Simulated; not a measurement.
**(BAs)n/(GaN)m (111) superlattices, zinc blende type**

Atoms and period relaxed at a fixed in-plane lattice; gaps on the mesh and listed points. Materials are held in the type named, stable or not. On the GaN in-plane lattice the As–Ga interface came apart during relaxation, so each period there includes one wide opening between the layers; on the BAs lattice the layers stay bonded.

Computed with PBE (plane waves to 420 eV, PAW). Spin–orbit coupling is left out; PBE gaps are too small against experiment.

| n/m | in-plane lattice | period (Å) | PBE gap (eV) |
|---|---|---|---|
| (1) 4/2 | BAs | 16.56 | 0.29 |
| (2) 4/5 | BAs | 24.30 | 0.32 |
| (3) 5/4 | BAs | 24.50 | 0.32 |
| (4) 2/10 | GaN | 34.38 | 0.00 |
| (5) 4/5 | GaN | 27.09 | 0.00 |
| (6) 11/4 | GaN | … | 0.00 |

Problem. What belongs in the gaps?

Solution. 
- (6) 11/4, period (Å): 44.20
